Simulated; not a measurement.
Consider a (110) superlattice of 7 layers of GaN and 7 of TiN (both in the rock salt type), in-plane lattice that of GaN; the cell holds Ga7N14Ti7 (GaN held in this type, which need not be the stable form). TiN is a metal, and barriers are from its Fermi level to the edges of the other layer.

Calculation: PBE (plane waves to 420 eV, PAW). Scalar-relativistic, without spin–orbit coupling; the runs are not spin-polarised. Its k-point mesh 12×9×2, Fermi–Dirac width 0.05 eV.

Question: Predict its period and band alignment.

Answer: 
* **period**: 21.12 Å
* **in-plane lattice vector**: 3.018 Å
* **strain of bulk TiN held on this lattice, in plane and along the normal**: +0.50 %, then -0.30 %
* **hole barrier (PBE)**: 1.36 eV
* **electron barrier (PBE)**: -0.95 eV

The negative sign means that the Fermi level lies above GaN's conduction-band edge. Electrons then spill into the GaN layer, so both barriers belong to this thin superlattice and not to a junction with thick GaN. PBE also underestimates GaN's gap, which is the sum of the two barriers.
